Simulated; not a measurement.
A 16-atom cell of (Al,V)N started in the rock salt structure, site fractions Al 0.875, V 0.125, short-range order -0.14 in the first shell of the mixed sites (0 is random, a negative value favours unlike neighbours), space group Fm-3m at the end, an ordered arrangement that its symmetry holds. The mixed sublattice has 8 sites.

The mixing enthalpy is taken against the end members in the rock salt type (which need not be the stable form of AlN), relaxed in the same cell and mesh, with VN held in the symmetric form, which may not be a minimum.

Method: PBE (plane waves to 420 eV, PAW). Spin–orbit coupling is left out; the runs are not spin-polarised, so all cells are held non-magnetic. The isolated V atoms in Al7VN8 would be expected to carry a moment, which would lower that cell's energy and with it the mixing enthalpy and Ω. Its k-point mesh 5×5×5, Fermi–Dirac width 0.05 eV.

```csv
cell,energy at zero smearing (eV)
AlN,-7391.334
VN,-26386.890
Al7VN8,-9764.191
```

### Question
Work out the mixing enthalpy per mixed site and the interaction parameter Ω of a regular solution.

### Answer
With x = 1/8 of the second end member, ΔH = [-9764.191 − 7/8 × (-7391.334) − 1/8 × (-26386.890)] / 8 = 198 meV against the separate end members, for the non-magnetic state. Ω = ΔH / x(1 − x) = 1814 meV.
